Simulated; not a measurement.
Formation energy of the localised charge states of Ba_Zr in metastable polar orthorhombic ZrO2 (start: the Zr site; 96-site cell, 2×2×2 shifted sampling) against the Fermi level, O-rich (Δμ(Zr) = -10.19 eV, Δμ(Ba) = -5.65 eV, bounded by BaO2 (I4/mmm); only phases computed here count, gases as isolated molecules at 0 K; BaZrO3 wasn't among them, and would bound Δμ(Ba) lower and raise all the formation energies by the same amount, leaving the crossings in place). Calculation: PBE, PAW (plane waves to 420 eV).

Charges with a result: +1, 0, −1, −2. Others weren't obtained, and one of them could lie lower, also by skipping a charge. The neutral state, with two holes, was started only from zero spin moment; a triplet wasn't tried and could lie lower, which would move the (0/−2) crossing up.

Details: 96-site cell; 2×2×2 shifted k-points; charged states image-corrected; no spin–orbit coupling; finite-size errors of tenths of an eV; flagged in the runs: a host whose relaxation on this sampling wasn't shown to rest, a strain field that reaches the edge of the cell.

Left out: charge +1 (level within 0.1 eV of a band edge or past it). The host's PBE gap is 3.85 eV, so the table stops short of the conduction band.

```json
[
 {"E_F − E_VBM (eV)": "0.00", "q = 0": "2.95", "q = −1": "3.71", "q = −2": "4.20"},
 {"E_F − E_VBM (eV)": "0.42", "q = 0": "2.95", "q = −1": "3.29", "q = −2": "3.35"},
 {"E_F − E_VBM (eV)": "0.85", "q = 0": "2.95", "q = −1": "2.86", "q = −2": "2.50"},
 {"E_F − E_VBM (eV)": "1.27", "q = 0": "2.95", "q = −1": "2.44", "q = −2": "1.65"},
 {"E_F − E_VBM (eV)": "1.70", "q = 0": "2.95", "q = −1": "2.01", "q = −2": "0.80"},
 {"E_F − E_VBM (eV)": "2.12", "q = 0": "2.95", "q = −1": "1.59", "q = −2": "-0.05"},
 {"E_F − E_VBM (eV)": "2.55", "q = 0": "2.95", "q = −1": "1.16", "q = −2": "-0.90"},
 {"E_F − E_VBM (eV)": "2.98", "q = 0": "2.95", "q = −1": "0.74", "q = −2": "-1.75"},
 {"E_F − E_VBM (eV)": "3.40", "q = 0": "2.95", "q = −1": "0.31", "q = −2": "-2.60"}
]
```

Crossings of the lowest lines: (0/−2) at 0.62 eV.
